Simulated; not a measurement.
We consider antifluorite Na2Te, described by PBEsol (PAW).

Settings: plane-wave cutoff 500 eV, 8×8×8 k mesh, gaussian smearing 0.02 eV, scalar-relativistic PAW data made under PBE.

Cell (relaxed at this level):

```cif
data_Na2Te
_chemical_formula_sum 'Na2 Te1'
_space_group_name_H-M_alt 'P 1'
_space_group_IT_number 1
_cell_length_a 5.12281
_cell_length_b 5.12281
_cell_length_c 5.12281
_cell_angle_alpha 60.000
_cell_angle_beta 60.000
_cell_angle_gamma 60.000
loop_
_space_group_symop_operation_xyz
  'x, y, z'
loop_
_atom_site_label
_atom_site_type_symbol
_atom_site_fract_x
_atom_site_fract_y
_atom_site_fract_z
_atom_site_occupancy
Na1 Na 0.25000 0.25000 0.25000 1
Na2 Na 0.75000 0.75000 0.75000 1
Te1 Te 0.00000 0.00000 0.00000 1
```

### Question
Give the computed band gap.

### Answer

* **band gap**: 2.02 eV (on the SCF k mesh)

Spin–orbit coupling is not included; with these elements it can move the gap by several tenths of an eV or more.

Computed values are for the static lattice.

It cost roughly 18 core-seconds of CPU time.
